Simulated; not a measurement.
## OH on the 1x1 (111) surface of fcc Pd, one in a 2x2 cell, started at the site 'top Pd'

All values below come from PBE (plane waves to 420 eV, PAW).

Slab: 18 atoms, 6.8 Å thick at the start under the adsorbate (thin: gaps and levels are the slab's own); k 6x6x1, smearing 0.1 eV, dipole-corrected; 8 atoms held, the rest relaxed; no symmetry held; spin-polarised, no spin-orbit, no U, no dispersion correction. The starting moment vanished. At the end it is bonded to 2 Pd. In PBE it is, or lies within 0.03 eV of, the lowest of the starts that converged.

| Quantity | Result |
|---|---|
| adsorption energy against H2O(g) − ½ H2(g) | 0.66 eV |
| work function of the top face | 4.89 eV |
| change of the work function | -0.35 eV |
| change of the step from the bottom to the top vacuum level, against the clean slab | -0.33 eV |
| energy released by relaxation | 0.71 eV |
| height of the binding atom over the mean of the host atoms within 0.3 Å of the top one | 1.634 Å |
| magnetic moment of the cell | 0.00 μB |
| nearest host atoms of the binding atom | Pd at 2.13 Å, Pd at 2.13 Å, Pd at 2.78 Å |
| largest move of a host atom | 0.12 Å |
| note | the adsorbate left its starting site by 1.4 Å |
| cost | around 100 core-minutes (rough) |

A negative adsorption energy means that the adsorbate is more stable on the surface than in its reference.
